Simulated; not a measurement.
Defect: O vacancy in orthorhombic SrSnO3, charge state +2. These are PBE, PAW (plane waves to 420 eV) values and carry that method's errors.

80-site cell at the relaxed PBE lattice, one k-point at (0.250, 0.250, 0.250), smearing 0.01 eV, spin-restricted, no finite-size correction. Energies are static. The charge state is imposed; whether it is stable for some Fermi level was not computed. Forms of the defect that were not tried may lie lower. The start lies 0.084 eV above the lowest site run (PBE).

Barriers: single points on a 2×2×2 k-point mesh shifted by half a step at the bands' geometries.

The step: one O atom jumps into the vacancy from a nearby O site; the atom moves 2.68 Å along (0.21, 0.26, 0.20) of the unit cell; the moving atom starts with neighbours Sn at 2.06, Sn at 2.16; Sr at 2.63 Å and ends with Sn at 2.06, Sn at 2.15; Sr at 2.53 Å.

Give the migration barrier of this step at the level PBE, PAW.

0.66 eV forward and 0.74 eV backward. At the saddle the moving atom has neighbours Sn at 1.95; Sr at 2.36 Å. The check of the saddle point's order was inconclusive.
